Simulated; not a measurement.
InAs (zinc blende), {100} plane, cut in the gap of 1.55 Å between As and In layers, slip along 1/2<110> (one of the two unlike <110> directions of this polar plane). One fault in a tilted periodic cell of 12 layers (18.560 Å high, held); atoms relax along the normal alone, which with the held height raises the peaks somewhat. Slip vector 4.375 Å long. k-points: Γ-centred 6×6×2 mesh; occupations: Fermi-Dirac, 0.050 eV; spin polarisation not allowed. No spin-orbit coupling.

What is the computed shape of the fault-energy line (peak, inner minima, steepest slope) (PBE run with an electronic-structure code)?


* **highest fault energy on the line**: 1340 mJ/m² at 0.50 of the slip
* **inner minima (faults that can rest on this line)**: none on the points computed
* **steepest rise (ideal shear stress of rigid slip, from neighbouring points)**: 9.9 GPa
* **pressure of the held cell at the peak**: -0.82 GPa
(fraction of slip, γ (mJ/m²)): (0.000, 0); (0.083, 51); (0.167, 207); (0.250, 468); (0.333, 823); (0.417, 1186); (0.500, 1335); (0.583, 1186); (0.667, 824); (0.750, 468); (0.833, 207); (0.917, 51)
